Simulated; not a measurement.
System: CsCl-type RbAu. Method: r²SCAN+SOC (plane waves, PAW).

Numerical settings: plane-wave cutoff 560 eV, 8×8×8 k mesh, Fermi–Dirac smearing 0.01 eV, PAW data made under PBE.

Cell (measured lattice):

```cif
data_AuRb
_chemical_formula_sum 'Au1 Rb1'
_space_group_name_H-M_alt 'Pm-3m'
_space_group_IT_number 221
_space_group_name_Hall '-P 4 2 3'
_cell_length_a 4.09800
_cell_length_b 4.09800
_cell_length_c 4.09800
_cell_angle_alpha 90.000
_cell_angle_beta 90.000
_cell_angle_gamma 90.000
loop_
_atom_site_label
_atom_site_type_symbol
_atom_site_symmetry_multiplicity
_atom_site_Wyckoff_symbol
_atom_site_fract_x
_atom_site_fract_y
_atom_site_fract_z
_atom_site_occupancy
Au1 Au 1 a 0.00000 0.00000 0.00000 1
Rb1 Rb 1 b 0.50000 0.50000 0.50000 1
```

**Question.** Estimate the band gap, smallest direct gap on the k points sampled and direct gap at Γ that the calculation returns.

**Answer.** 
band gap: 0.50 eV (indirect)
smallest direct gap on the k points sampled: 1.41 eV
direct gap at Γ: 7.14 eV

Note: cell and atoms aren't relaxed at this level.

Static lattice: no zero-point or thermal effects.

Cost on a shared machine: roughly 100 core-seconds.
